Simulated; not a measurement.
Starting structure for a constructed model of the (111) surface of silicon, 3x3 dimer-adatom-stacking-fault structure (bottom of the slab: one H an atom).

```xyz
61
Lattice="11.6036 0.0000 0.0000 5.8018 10.0490 0.0000 0.0000 0.0000 26.0000" Properties=species:S:1:pos:R:3 pbc="T T T"
Si     1.9339     1.1166     9.5121
Si     3.8679     4.4662     9.5121
Si     5.8018     7.8159     9.5121
Si     5.8018     1.1166     9.5121
Si     7.7357     4.4662     9.5121
Si     9.6697     7.8159     9.5121
Si     9.6697     1.1166     9.5121
Si    11.6036     4.4662     9.5121
Si    13.5376     7.8159     9.5121
Si     3.8679     2.2331    10.3017
Si     5.8018     5.5828    10.3017
Si     7.7357     8.9325    10.3017
Si     7.7357     2.2331    10.3017
Si     9.6697     5.5828    10.3017
Si    11.6036     8.9325    10.3017
Si    11.6036     2.2331    10.3017
Si    13.5376     5.5828    10.3017
Si    15.4715     8.9325    10.3017
Si     3.8679     2.2331    12.6702
Si     5.8018     5.5828    12.6702
Si     7.7357     8.9325    12.6702
Si     7.7357     2.2331    12.6702
Si     9.6697     5.5828    12.6702
Si    11.6036     8.9325    12.6702
Si    11.6036     2.2331    12.6702
Si    13.5376     5.5828    12.6702
Si    15.4715     8.9325    12.6702
Si     0.0000     0.0000    13.4598
Si     1.9339     3.3497    13.4598
Si     3.8679     6.6994    13.4598
Si     3.8679     0.0000    13.4598
Si     5.8018     3.3497    13.4598
Si     7.7357     6.6994    13.4598
Si     7.7357     0.0000    13.4598
Si     9.6697     3.3497    13.4598
Si    11.6036     6.6994    13.4598
Si     2.2987     3.9815    15.8283
Si     3.5031     6.0676    15.8283
Si     4.5974     0.0000    15.8283
Si     5.8018     3.3497    15.6283
Si     8.1005     6.0676    15.8283
Si     7.0062     0.0000    15.8283
Si     9.3049     3.9815    15.8283
Si    11.6036     6.6994    15.6283
Si     3.8679     2.2331    16.6179
Si     5.8018     5.5828    16.6179
Si     7.7357     2.2331    16.6179
Si     9.6697     7.8159    16.6179
Si    11.6036     4.4662    16.6179
Si    13.5376     7.8159    16.6179
Si     5.8018     3.3497    17.9679
Si    11.6036     6.6994    17.9679
H      1.9339     1.1166     8.0321
H      3.8679     4.4662     8.0321
H      5.8018     7.8159     8.0321
H      5.8018     1.1166     8.0321
H      7.7357     4.4662     8.0321
H      9.6697     7.8159     8.0321
H      9.6697     1.1166     8.0321
H     11.6036     4.4662     8.0321
H     13.5376     7.8159     8.0321
```

Method: PBE (plane waves to 420 eV, PAW).

Model: 61-atom slab, 9.9 Å thick at the start with caps and adatoms (thin: gaps and levels are the slab's own), 3x3x1 mesh, Fermi-Dirac 0.025 eV, dipole correction, 18 atoms held, the rest relaxed; held to the start's symmetry, so lower structures may exist; no spin (no spin-polarised run to compare, though such a face may carry moments), no spin-orbit, no U. Held atoms (counted from 1): 1, 2, 3, 4, 5, 6, 7, 8, 9, 10, 11, 12, 13, 14, 15, 16, 17, 18.

Task: Which atoms move most when this structure relaxes, how far, and what energy is gained?

Result: the energy falls by 1.48 eV. It is one candidate, not shown to be the stable structure of the face. Moves over a fifth of the largest (Å, atoms counted from 1):

```json
[
 {"atom": "Si28", "Δx": "0.00", "Δy": "0.00", "Δz": "0.39"},
 {"atom": "Si36", "Δx": "0.00", "Δy": "0.00", "Δz": "-0.35"},
 {"atom": "Si32", "Δx": "0.00", "Δy": "0.00", "Δz": "-0.31"},
 {"atom": "Si44", "Δx": "0.00", "Δy": "0.00", "Δz": "-0.22"},
 {"atom": "Si40", "Δx": "0.00", "Δy": "0.00", "Δz": "-0.16"},
 {"atom": "Si48", "Δx": "0.13", "Δy": "-0.07", "Δz": "-0.04"},
 {"atom": "Si49", "Δx": "0.00", "Δy": "0.15", "Δz": "-0.04"},
 {"atom": "Si50", "Δx": "-0.13", "Δy": "-0.07", "Δz": "-0.04"},
 {"atom": "Si45", "Δx": "0.12", "Δy": "0.07", "Δz": "0.03"},
 {"atom": "Si46", "Δx": "0.00", "Δy": "-0.14", "Δz": "0.03"},
 {"atom": "Si47", "Δx": "-0.12", "Δy": "0.07", "Δz": "0.03"},
 {"atom": "Si21", "Δx": "-0.09", "Δy": "0.05", "Δz": "0.08"},
 {"atom": "Si25", "Δx": "0.00", "Δy": "-0.11", "Δz": "0.08"},
 {"atom": "Si27", "Δx": "0.09", "Δy": "0.05", "Δz": "0.08"},
 {"atom": "Si52", "Δx": "0.00", "Δy": "0.00", "Δz": "-0.09"},
 {"atom": "Si23", "Δx": "-0.05", "Δy": "-0.03", "Δz": "-0.05"},
 {"atom": "Si24", "Δx": "0.00", "Δy": "0.06", "Δz": "-0.05"},
 {"atom": "Si26", "Δx": "0.05", "Δy": "-0.03", "Δz": "-0.05"}
]
```

Path of the relaxation:

```tsv
step	E − E_final (eV)	largest force component (eV/Å)
1	1.479	2.449
2	0.209	0.816
3	0.035	0.267
4	0.003	0.089
5	0.000	0.018
6	0.000	0.018
```
